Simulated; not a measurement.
System: antifluorite K₂S. Method: r²SCAN (plane waves, PAW).

Numerical settings: plane-wave cutoff 600 eV, 8×8×8 k mesh, scalar-relativistic PAW data made under PBE.

Cell (relaxed at this level):

K$_{2}$S is taken in the cubic space group Fm-3m (No. 225), the anti-fluorite structure, Pearson symbol cF12. Cell: a = 7.4064 Å, b = 7.4064 Å, c = 7.4064 Å, α = 90.00°, β = 90.00°, γ = 90.00°. K on 8c is coordinated by 4 S at 3.207 Å (tetrahedral). S on 4a sees 8 K at 3.207 Å (cubic). (Neighbours: up to the widest gap in distance over summed covalent radii, below 1.35, at either atom; cation-cation and far metal-metal contacts left out.)
(The calculation used a cell of 3 atoms; values per cell refer to that cell.)

### Question
What does this level give for the elastic constant C12, polycrystal shear modulus (Hill average), elastic constant C11, elastic constant C44 and Voigt–Reuss–Hill bulk modulus?

### Answer

- elastic constant C12 = 12.7 GPa
- polycrystal shear modulus (Hill average) = 9.82 GPa
- elastic constant C11 = 35.2 GPa
- elastic constant C44 = 8.96 GPa
- Voigt–Reuss–Hill bulk modulus = 20.2 GPa

Elastic constants are with the ions relaxed.

Computed values are for the static lattice.
